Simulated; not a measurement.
Output of an unnamed-code run (abridged):

```
WARN dft: RAYON_NUM_THREADS=1 ignored (pool sized by the plan → 1); use --threads N
Pseudopotentials: kind: paw
Pseudopotential: Pb, paw, valence charge 14
Pseudopotential: F, paw, valence charge 7
Crystal: 3 atoms, lattice volume = 51.614 Å³
Basis set: ecut = 420 eV, 965 PW (Γ), exchange–correlation on 60×60×60 points (8 copies of the dense FFT grid, shifted against one another)
Bands: 18, of which v1, the nominal top of the filled ones, is band 14 counted from 1 (13 counted from 0)
Symmetry: 8 space group operations
Space group: I4mm (ITA 107), of the structure as read, at distance tolerance 3.7e-5 Å
k-points: 40 of 343 (time reversal used)
PAW frozen core: Pb, regenerated for the run's functional, and the local potential with it
PAW frozen core: F, regenerated for the run's functional, and the local potential with it
Initial density: superposition of atomic densities (neutral atoms: chi_scale 0, normalization atom), corrected by the library's trained network
Initial wavefunctions: pseudopotential atomic-orbital guess
Eigensolver: davidson
Functional: x = pbesol(κ = 0.804, μ = 0.12345679012345678), c = pbesol(β = 0.046)
SCF iter   1: F=—  HF=-13357.255375 eV  |F-HF|=—  |Δ(HF+E_count)|=         —  Δρ=1.45e-2  dr2=7.47e-2  ethr=1.77e-3  ⟨swp⟩=6.0  Hψ=3578  notcnv=0
all-band conjugate gradients solve this SCF's bands
preconditioner: auto → none
SCF iter   2: F=—  HF=-13357.243832 eV  |F-HF|=—  |Δ(HF+E_count)|=   1.15e-2  Δρ=9.69e-3  dr2=3.06e-2  ethr=2.67e-4  ⟨swp⟩=2.4  Hψ=1778  notcnv=0
SCF iter   3: F=—  HF=-13357.235214 eV  |F-HF|=—  |Δ(HF+E_count)|=   8.62e-3  Δρ=5.55e-4  dr2=1.09e-4  ethr=1.09e-4  ⟨swp⟩=2.1  Hψ=1265  notcnv=0
SCF iter   4: F=—  HF=-13357.235241 eV  |F-HF|=—  |Δ(HF+E_count)|=   2.76e-5  Δρ=1.65e-4  dr2=5.46e-6  ethr=3.89e-7  ⟨swp⟩=2.0  Hψ=1367  notcnv=0
SCF iter   5: F=—  HF=-13357.235242 eV  |F-HF|=—  |Δ(HF+E_count)|=   5.72e-7  Δρ=5.13e-5  dr2=1.40e-6  ethr=1.95e-8  ⟨swp⟩=2.0  Hψ=1200  notcnv=0
SCF iter   6: F=-13357.235241 eV  HF=-13357.235241 eV  |F-HF|=2.56e-8  |Δ(HF+E_count)|=   6.74e-7  Δρ=1.10e-5  dr2=4.74e-8  ethr=3.57e-10  ⟨swp⟩=4.0  Hψ=3606  notcnv=0
SCF 1 converged in 6 iterations: F = -13357.235241 eV  dr2 = 4.74e-8
SCF converged after 6 iterations
Free energy (F): -13357.235241 eV
Harris-Foulkes:  -13357.235241 eV  (|F-HF|=2.56e-8)
Internal energy: -13357.235241 eV  (E = F + TS)
E sigma→0 (E₀):  -13357.235241 eV
Fermi energy:    7.194410 eV
--- Per-component energies (eV) ---
  E_band       = -123.500520
  E_kinetic    = 697.212936
  E_local      = -2243.234391  (includes V_loc(G=0)·N_el)
  E_nonlocal   = 499.816347
  E_hartree    = 858.838465
  E_xc         = -377.172479
  E_vxc        = -336.309193  (∫ρ·V_xc dr)
  E_paw        = -10638.044315  (= ΣΔE_a)
  E_vpaw       = -458.673071  (= ΣTr[D̂ρ^β])
  E_aug_tail   = 0.004036  (compensation charges beyond the density's cutoff)
  E_ewald      = -2154.802842
  E_core_change = 0.147002  (= ΣΔE_core)
  E_smearing   = -0.000000  (= −TS)
  E_closure    = -0.000000  (closes the sum)
  Σ components = -13357.235241   (vs F -13357.235241, Δ=0.00e0)
--- Forces (eV/Å), atoms counted from 1 ---
  atom   1  Pb    -0.00000000     0.00000000    -0.06701722
  atom   2  F      0.00000000     0.00000000     0.03355117
  atom   3  F      0.00000000    -0.00000000     0.03355117
  max |Σ_I F_I| component: 8.51e-5 eV/Å
--- Stress (GPa, compression-positive) ---
       -0.401982       0.000000       0.000000
        0.000000      -0.401982       0.000000
        0.000000      -0.000000      -0.378433
  P = ⅓ Tr σ = -0.3941 GPa (-3.941 kbar)
  The stress holds the Pulay correction. Without it, at fixed plane waves, as pw.x and ABINIT print it: P = -0.8966 GPa
--- Band table (eV; the first three rows and the last of 40) ---
  k-point 0: bands = ["-16.0489", "-15.3958", "-9.3775", "-9.3775", "-9.3745", "-9.3083", "-9.3071", "0.3168", "2.4579", "2.4579", "2.4675", "2.9716", "2.9716", "2.9730", "11.6905", "11.7046", "11.7046", "15.5414"]
  k-point 1: bands = ["-16.0080", "-15.4330", "-9.3690", "-9.3689", "-9.3307", "-9.3080", "-9.3070", "-0.0303", "2.3018", "2.4148", "2.4247", "2.9388", "2.9397", "3.4971", "11.0411", "11.8664", "11.8739", "16.6741"]
  k-point 2: bands = ["-15.9043", "-15.5253", "-9.3574", "-9.3568", "-9.2996", "-9.2988", "-9.2356", "-0.6058", "2.0814", "2.3211", "2.3295", "2.8669", "2.8680", "4.3368", "10.2827", "12.2549", "12.2619", "17.9803"]
  k-point 39: bands = ["-15.7422", "-15.6533", "-9.3424", "-9.2874", "-9.2857", "-9.2660", "-9.1425", "-1.5106", "1.3558", "1.4212", "3.1950", "3.3511", "3.4071", "4.9105", "9.6548", "12.3057", "12.8704", "14.1971"]
```

The structure:

```
CELL_PARAMETERS angstrom
      0.00000     2.95515     2.95515
      2.95515     0.00000     2.95515
      2.95515     2.95515     0.00000
ATOMIC_POSITIONS crystal
  Pb 0.00846 0.00846 0.99154
  F  0.25000 0.25000 0.25000
  F  0.75000 0.75000 0.75000
```

**Question.** Reconstruct the input of this run.

**Answer.** Other spellings and defaults could give the same log, and not every line can be read from it. The input that was run (DFT, PBEsol, plane waves, default PAW files made with PBE):

Unnamed-code input:
```yaml
# PbF2
crystal:
  lattice:
    - [0.000000, 2.955150, 2.955150]
    - [2.955150, 0.000000, 2.955150]
    - [2.955150, 2.955150, 0.000000]
  atoms:
    - { symbol: Pb, position_ang: [0.000000, 0.000000, 0.050001] }
    - { symbol: F, position_ang: [1.477575, 1.477575, 1.477575] }
    - { symbol: F, position_ang: [4.432725, 4.432725, 4.432725] }
basis:
  ecutwfc: 420.0
kpoints:
  mp_grid: { grid: [7, 7, 7] }
hamiltonian:
  xc: pbesol
  pseudopotentials: { kind: paw }
scf:
  occupations: { method: fermi_dirac, width: 0.02 }
output:
  forces: true
  eigenvalues: true
  stress: true
```

The starting cell has typed, rounded lattice constants, without a prior relaxation at this level. Its lattice was rescaled by up to half a per cent. One atom was moved a little off its site on purpose. Spin-orbit coupling is off. The unnamed code's pressure includes its estimate of the finite-basis (Pulay) stress. Without the estimate this run gives -0.90 GPa.

The unnamed code is a quantum-chemistry and plane-wave program.
